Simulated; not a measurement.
A geometry from early in the relaxation of CO on the 1x1 (100) surface of rock-salt TiC (cut with top plane C + Ti), one in a 2x1 cell, started at the site 'top C'.

Host crystal: rock-salt TiC, a metal or without a clear band gap (PBE).

```yaml
crystal:
  lattice:
    - [6.12783, 0.00000, 0.00000]
    - [0.00000, 3.06391, 0.00000]
    - [0.00000, 0.00000, 25.50000]
  atoms:
    - { symbol: C, position: [0.00000, 0.00000, 0.37102] }
    - { symbol: C, position: [0.50000, 0.00000, 0.37102] }
    - { symbol: Ti, position: [0.25000, 0.50000, 0.37574] }
    - { symbol: Ti, position: [0.75000, 0.50000, 0.37574] }
    - { symbol: C, position: [0.25000, 0.50000, 0.45751] }
    - { symbol: C, position: [0.75000, 0.50000, 0.45751] }
    - { symbol: Ti, position: [0.00000, 0.00000, 0.45820] }
    - { symbol: Ti, position: [0.50000, 0.00000, 0.45820] }
    - { symbol: C, position: [0.00042, 0.00000, 0.54289] }
    - { symbol: C, position: [0.49958, 0.00000, 0.54289] }
    - { symbol: Ti, position: [0.25000, 0.50000, 0.54029] }
    - { symbol: Ti, position: [0.75000, 0.50000, 0.54193] }
    - { symbol: C, position: [0.25000, 0.50000, 0.62940] }
    - { symbol: C, position: [0.75000, 0.50000, 0.62940] }
    - { symbol: Ti, position: [0.99041, 0.00000, 0.62413] }
    - { symbol: Ti, position: [0.50959, 0.00000, 0.62413] }
    - { symbol: C, position: [0.25000, 0.50000, 0.69533] }
    - { symbol: O, position: [0.25000, 0.50000, 0.74097] }
```

Set-up: 18 atoms, 6.6 Å thick at the start under the adsorbate (thin: gaps and levels are the slab's own); mesh 5x10x1; 0.1 eV smearing; dipole correction on; one frame; symmetry of the start imposed; no spin, no spin-orbit, no U, no dispersion correction.

Question: Which of the free atoms feel forces over three tenths of the largest in PBE, and what are they? Held atoms (counted from 1): 1, 2, 3, 4, 5, 6, 7, 8.

Answer: 

| atom | Fx (eV/Å) | Fy | Fz |
|---|---|---|---|
| C17 | 0.00 | 0.00 | -6.49 |
| C13 | 0.00 | 0.00 | 5.66 |
